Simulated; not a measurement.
What uniaxial strain ε_zz = −0.47 % does to NbN

Start from NbN in the rock salt structure (space group Fm-3m, No. 225; a = 4.422 Å; relaxed with 0.1 eV smearing). Axes: x, y, z lie along the cube axes.

Perturbation: uniaxial strain ε_zz = −0.47 %, all other strain components held at zero, atoms relaxed at fixed cell.

All numbers come from PBE, spin-orbit coupling left out. Γ-centred 22×22×22 mesh, Fermi–Dirac width 0.1 eV.

The volume per atom decreases by 0.05 Å³ (10.81 Å³ → 10.76 Å³) and the space group goes from Fm-3m (No. 225) to I4/mmm (No. 139). The shortest interatomic distance drops by 1.0 pm (221.1 pm → 220.1 pm) and the energy grows by 0.5 meV/atom. The pressure goes from zero to 1.5 GPa and the band gap is still zero. The stress (xx, yy, zz, yz, xz, xy; compression positive) is (0.7, 0.7, 3.1, 0.0, 0.0, 0.0) GPa.

No symmetry-breaking start was tried, so stability is untested.
